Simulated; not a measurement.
Base system: CdSe in the zinc blende structure (space group F-43m, No. 216).

Space group F-43m (No. 216); a = b = c = 6.196 Å, α = β = γ = 90.00°

```tsv
atom	site	symmetry	x	y	z
Se	4c	-43m	0.2500	0.2500	0.2500
Cd	4a	-43m	0.0000	0.0000	0.0000
```
(The calculation used a cell of 2 atoms; values per cell refer to that cell.)

Level of theory: PBE, PAW, cutoff 420 eV, scalar-relativistic without spin-orbit coupling.

It is then changed as follows: S takes the place of Se on all its sites, then cell and atoms are relaxed.

Measured band gap: CdSe 1.77 eV (0 K or low temperature; as listed in arXiv:1206.3780); CdS 2.48 eV (0 K or low temperature; as listed in arXiv:1206.3780).

Measured lattice parameter a: CdSe 6.077 Å (room temperature; as listed in arXiv:1206.3780); CdS 5.832 Å (room temperature; as listed in arXiv:1206.3780).

Problem. How well does PBE reproduce the measured shift?

Solution. With PBE the band gap moves by +0.55 eV (0.49 → 1.04) against +0.71 eV measured; the lattice parameter a moves by -0.269 Å (6.196 → 5.927) against -0.245 Å measured. Part of the shortfall in the gap's shift comes from leaving out spin-orbit coupling, which would lower the gap of CdSe more than that of CdS.

Stability against distortions was not tested.
